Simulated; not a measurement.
**NaHF2, pressure series**

Base system: NaHF$_{2}$ (space group R-3m, No. 166).

```cif
data_HF2Na
_chemical_formula_sum 'Na1 H1 F2'
_space_group_name_H-M_alt 'P 1'
_space_group_IT_number 1
_cell_length_a 4.98124
_cell_length_b 4.98124
_cell_length_c 4.98124
_cell_angle_alpha 40.239
_cell_angle_beta 40.239
_cell_angle_gamma 40.239
loop_
_space_group_symop_operation_xyz
  'x, y, z'
loop_
_atom_site_label
_atom_site_type_symbol
_atom_site_fract_x
_atom_site_fract_y
_atom_site_fract_z
_atom_site_occupancy
Na1 Na 0.00000 0.00000 0.00000 1
H1 H 0.50000 0.50000 0.50000 1
F1 F 0.58279 0.58279 0.58279 1
F2 F 0.41721 0.41721 0.41721 1
```

Cell and atoms are relaxed at each pressure.

Computed with r2SCAN/PAW, without spin-orbit coupling, earlier PAW set.

Notes on the quantities. enthalpy: H = E + PV relative to the base's energy. lattice parameter a: that of the conventional hexagonal cell, not of the primitive rhombohedral cell listed above.

```
variant                enthalpy  lattice parameter a   electron mass
----------------  -------------  -------------------  --------------
base                          –           6.476 bohr  0.62 mₑ (at Γ)
pressure −2 GPa   -0.15 eV/atom           6.686 bohr  0.63 mₑ (at Γ)
pressure −1 GPa   -0.07 eV/atom           6.573 bohr  0.63 mₑ (at Γ)
pressure 0.3 GPa  +0.02 eV/atom           6.450 bohr  0.62 mₑ (at Γ)
pressure 0.7 GPa  +0.05 eV/atom           6.415 bohr  0.62 mₑ (at Γ)
pressure 1.5 GPa  +0.11 eV/atom           6.352 bohr  0.62 mₑ (at Γ)
pressure 3 GPa    +0.21 eV/atom           6.245 bohr  0.61 mₑ (at Γ)
pressure 5 GPa    +0.34 eV/atom           6.120 bohr  0.61 mₑ (at Γ)
pressure 7.5 GPa  +0.50 eV/atom           5.986 bohr  0.61 mₑ (at Γ)
pressure 10 GPa   +0.65 eV/atom           5.868 bohr  0.60 mₑ (at Γ)
```

The levels and masses belong to the bands next to the band gap. Load acts through the strain it causes; cell and atoms are relaxed under it. Masses are band curvatures over ±0.01 Å⁻¹ around the edge. Whether these cells are dynamically stable was not tested. No other phases were tried under pressure.
